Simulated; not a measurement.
The reference is BN in the zinc blende structure (space group F-43m, No. 216; a = 3.606 Å). Axes: x, y, z lie along the cube axes.

Perturbation: compressive biaxial strain of 2.73 % in the plane normal to [001], as in epitaxy on a mismatched substrate; the out-of-plane cell vector and the atoms relax.

Levels (PAW): PBEsol (420 eV, no SOC); r2SCAN (500 eV, without spin-orbit coupling); HSE06 (420 eV, scalar-relativistic without spin-orbit coupling); PBEsol+SOC (420 eV, with spin-orbit coupling); HSE06+SOC (420 eV, with spin-orbit coupling).

One geometry, relaxed with PBEsol, under each level:

Notes on the quantities. electron mass: principal values.

The valence-band top lists the three highest levels at Γ (Kramers pairs under SOC), from the VBM.

```json
[
 {"level": "PBEsol", "band gap": "3.96 eV", "lowest conduction level above the VBM at special points": "X 3.96 eV; M 4.70 eV; S 7.54 eV; S₀ 7.54 eV", "valence-band top at Γ": "0.00, 0.00, -0.44 eV", "electron mass": "–", "hole mass": "–", "pressure": "17.92 GPa"},
 {"level": "r2SCAN", "band gap": "4.67 eV", "lowest conduction level above the VBM at special points": "X 4.67 eV; M 5.43 eV; S 8.35 eV; S₀ 8.35 eV", "valence-band top at Γ": "–", "electron mass": "0.29, 0.30, 0.82 mₑ", "hole mass": "–", "pressure": "19.78 GPa"},
 {"level": "HSE06", "band gap": "?", "lowest conduction level above the VBM at special points": "?", "valence-band top at Γ": "–", "electron mass": "–", "hole mass": "–", "pressure": "–"},
 {"level": "PBEsol+SOC", "band gap": "3.95 eV", "lowest conduction level above the VBM at special points": "X 3.95 eV; M 4.69 eV; S 7.54 eV; S₀ 7.54 eV", "valence-band top at Γ": "0.00, -0.01, -0.45 eV", "electron mass": "0.29, 0.30, 0.84 mₑ", "hole mass": "–", "pressure": "17.92 GPa"},
 {"level": "HSE06+SOC", "band gap": "?", "lowest conduction level above the VBM at special points": "?", "valence-band top at Γ": "?", "electron mass": "–", "hole mass": "–", "pressure": "–"}
]
```

Problem. Give the withheld HSE06 and HSE06+SOC results.

Solution. 
- HSE06, band gap: 5.47 eV
- HSE06, lowest conduction level above the VBM at special points: X 5.47 eV; M 6.22 eV; S 9.21 eV; Γ 10.60 eV
- HSE06+SOC, band gap: 5.46 eV
- HSE06+SOC, lowest conduction level above the VBM at special points: X 5.46 eV; M 6.21 eV; S 9.20 eV; Γ 10.59 eV
- HSE06+SOC, valence-band top at Γ: 0.00, -0.02, -0.45 eV

Higher levels are single points at the geometry relaxed with the first level. The hybrid gap comes from the SCF mesh plus the semilocal run's edge points and a few special points and is an upper bound. Differences between runs with and without spin-orbit coupling are approximate. Effective masses come from finite differences of ±0.01 Å⁻¹. Relaxations can't break the symmetry they start with, and stability was not tested. k-point labels follow each cell's own Brillouin zone.
